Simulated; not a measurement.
Start from CsSnI3 in the cubic perovskite structure (space group Pm-3m, No. 221; a = 6.2713 Å). Axes: x, y, z lie along the cube axes.

Method: PBE, spin-orbit coupling left out.

Strains are applied to the cell and any free atomic positions relax; under biaxial strain the out-of-plane vector relaxes too; under stress the whole cell relaxes.

One change was made to it. Results:

```json
[
 {"quantity": "shortest interatomic distance", "base": "313.6 pm", "after": "308.5 pm"},
 {"quantity": "energy relative to the base (free energy F)", "base": "0 meV/atom", "after": "+4.8 meV/atom"}
]
```

Question: Which of these changes matches the shifts?
(A) strain tensor (xx, yy, zz, yz, xz, xy) = (−0.91, −1.63, +2.14, −0.86, +1.06, −0.98) %
(B) biaxial strain +1.51 %, plane normal [001], relaxed out of plane
(C) uniaxial stress, 5 GPa compression along z

Answer: A, strain tensor (xx, yy, zz, yz, xz, xy) = (−0.91, −1.63, +2.14, −0.86, +1.06, −0.98) %. For comparison, the energy relative to the base in the other runs: uniaxial stress, 5 GPa compression along z gives +58 meV/atom; biaxial strain +1.51 %, plane normal [001], relaxed out of plane gives +1.8 meV/atom.

Stability under load was not tested beyond the relaxation. All final runs are without spin polarisation. Many cubic perovskites are stable only at high temperature; tilts and polar distortions were not tested.
